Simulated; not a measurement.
# InP with two functionals, x(Ga) = 0.5, 4 atoms, R3m

The parent structure is InP in the zinc blende structure (space group F-43m, No. 216; a = 5.960 Å).

(Cell as relaxed with PBE.)

Levels (PAW, earlier PAW set): PBE (420 eV, no spin-orbit coupling); r2SCAN (500 eV, no SOC).

Each level relaxes its own structure.

```
base                      PBE    r2SCAN
-------------------  --------  --------
volume per atom      26.46 Å³  25.77 Å³
lattice parameter a   5.960 Å   5.907 Å
band gap              0.44 eV   1.02 eV
```

It is then changed as follows: Ga replaces 50.0 % of the In, ordered in a cell of 4 atoms (starting symmetry R3m) and fully relaxed.

| quantity | PBE | r2SCAN |
|---|---|---|
| band gap | 0.53 eV | [?] |
| mixing energy | +36 meV/atom | [?] |
| electron mass | 0.083 mₑ along c, 0.057 mₑ across (at Γ) | [?] |
| shortest interatomic distance | 2.378 Å | [?] |
| shift of the gap caused by the change | +0.09 eV | [?] |

Problem. What does r2SCAN give?

Solution. 
- band gap, r2SCAN: 1.08 eV
- mixing energy, r2SCAN: +42 meV/atom
- electron mass, r2SCAN: 0.15 mₑ along c, 0.094 mₑ across (at Γ)
- shortest interatomic distance, r2SCAN: 2.353 Å
- shift of the gap caused by the change, r2SCAN: +0.06 eV

PBE's band gap lies 0.55 eV below r2SCAN's; PBE's mixing energy lies 5 meV/atom below r2SCAN's; PBE's shortest interatomic distance lies 0.025 Å above r2SCAN's (1.1 %); PBE's shift of the gap caused by the change lies 0.03 eV above r2SCAN's. Neither level is exact; r2SCAN is the comparison here, not a measurement.

These are small ordered cells, not random alloys; other orderings at the same x differ. Masses are band curvatures over ±0.01 Å⁻¹ around the edge. Stability against distortions was not tested.
